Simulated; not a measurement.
Data:

```xyz
2
Lattice="4.3087 0.0000 0.0000 0.0000 4.3087 0.0000 2.1544 -2.1544 3.1221" Properties=species:S:1:pos:R:3 pbc="T T T"
Pb     0.0000     0.0000     0.0000
Se     2.1544     2.1544     0.0000
```

No spin polarisation.

Level of theory: plane-wave PAW DFT at the PBE level (unnamed code 420 eV), no spin-orbit coupling. Γ-centred 9×9×9 mesh, Fermi–Dirac width 0.05 eV.

**Question.** What is the computed gap character?

**Answer.** Direct at N.

**Question.** What is the computed band gap?

**Answer.** 0.31 eV.

**Question.** What is the computed space group?

**Answer.** I4/mmm (No. 139).

Spin-orbit coupling, missing from the scalar runs, can matter with Pb. The cells carry an imposed strain or load. Stability against distortions was not tested. The cell was made from PbSe in the rock salt structure (space group Fm-3m, No. 225) by this change: biaxial strain −2.00 %, plane normal [001], relaxed out of plane.
